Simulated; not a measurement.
## Bare Nb wire along [100], 9 atoms a period

The numbers are results of PBE (plane waves to 420 eV, PAW), not measurements. Mesh 1×1×20. No spin polarisation, so a magnetic state wasn't tested. Periodic along z alone, with about 11 Å of vacuum beside it. An idealised model, cut from the bulk lattice. Symmetry and one short period hold its shape; lower forms weren't sought. Values not marked SOC lack spin–orbit coupling. Buckling under compression is shut out by symmetry and the short period.

```
Property                                                                                                               Value
--------------------------------------------------------------------  ------------------------------------------------------
period along the axis (9 atoms)                                                                                      3.109 Å
largest distance between nuclei across the axis                                                                       6.24 Å
energy over the bulk Nb                                                                                       +1281 meV/atom
PBE gap                                                                                                 none (under 0.01 eV)
crossings of the Fermi level between Γ and the zone edge (49 points)  13, each for both spins (ideal conductance 13 × 2e²/h)
work function (PBE)                                                                                                  3.85 eV
axial stiffness dF/dε                                                                                                 109 nN
```

```yaml
crystal:
  lattice:
    - [18.00000, 0.00000, 0.00000]
    - [0.00000, 18.00000, 0.00000]
    - [0.00000, 0.00000, 3.10918]
  atoms:
    - { symbol: Nb, position: [0.32664, 0.50000, 0.00000] }
    - { symbol: Nb, position: [0.40803, 0.40803, 0.50000] }
    - { symbol: Nb, position: [0.40803, 0.59197, 0.50000] }
    - { symbol: Nb, position: [0.50000, 0.32664, 0.00000] }
    - { symbol: Nb, position: [0.50000, 0.50000, 0.00000] }
    - { symbol: Nb, position: [0.50000, 0.67336, 0.00000] }
    - { symbol: Nb, position: [0.59197, 0.40803, 0.50000] }
    - { symbol: Nb, position: [0.59197, 0.59197, 0.50000] }
    - { symbol: Nb, position: [0.67336, 0.50000, 0.00000] }
```
